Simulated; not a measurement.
# ZnTe, response to strain

The parent structure is ZnTe in the zinc blende structure (space group F-43m, No. 216; a = 6.113 Å). Axes: x, y, z lie along the cube axes.

Strains are applied to the cell and any free atomic positions relax; under biaxial strain the out-of-plane vector relaxes too.

Method: plane-wave PAW DFT at the r2SCAN level (unnamed code 500 eV), no spin-orbit coupling.

Notes on the quantities. energy relative to the base: free energy F.

| case | electron mass | space group | energy relative to the base |
|---|---|---|---|
| base | 0.11 mₑ (at Γ) | F-43m (No. 216) | 0 meV/atom |
| biaxial strain −1.76 %, plane normal [110], relaxed out of plane | – | Imm2 (No. 44) | +5.5 meV/atom |
| biaxial strain −0.67 %, plane normal [111], relaxed out of plane | 0.11 mₑ out of plane, 0.12 mₑ in plane (at Γ) | R3m (No. 160) | +0.9 meV/atom |
| biaxial strain +1.35 %, plane normal [111], relaxed out of plane | 0.11 mₑ out of plane, 0.10 mₑ in plane (at Γ) | R3m (No. 160) | +3.3 meV/atom |
| isotropic strain −2.09 % | 0.12 mₑ (at Γ) | F-43m (No. 216) | +19 meV/atom |
| isotropic strain −1.97 % | 0.12 mₑ (at Γ) | F-43m (No. 216) | … |
| uniaxial strain ε_yy = −5.43 % | 0.12 mₑ (at Γ) | I-4m2 (No. 119) | +20 meV/atom |
| uniaxial strain ε_yy = −5.35 % | 0.12 mₑ (at Γ) | I-4m2 (No. 119) | +19 meV/atom |
| uniaxial strain ε_yy = +1.59 % | 0.11 mₑ (at Γ) | I-4m2 (No. 119) | +1.6 meV/atom |
| tensor shear ε_yz = +1.95 % | – | Imm2 (No. 44) | +4.6 meV/atom |

Complete the table.


- isotropic strain −1.97 %, energy relative to the base: +17 meV/atom

Spin-orbit coupling, missing from the scalar runs, can matter with Te. The levels and masses belong to the bands next to the band gap. Effective masses come from finite differences of ±0.01 Å⁻¹. Stability against distortions was not tested.
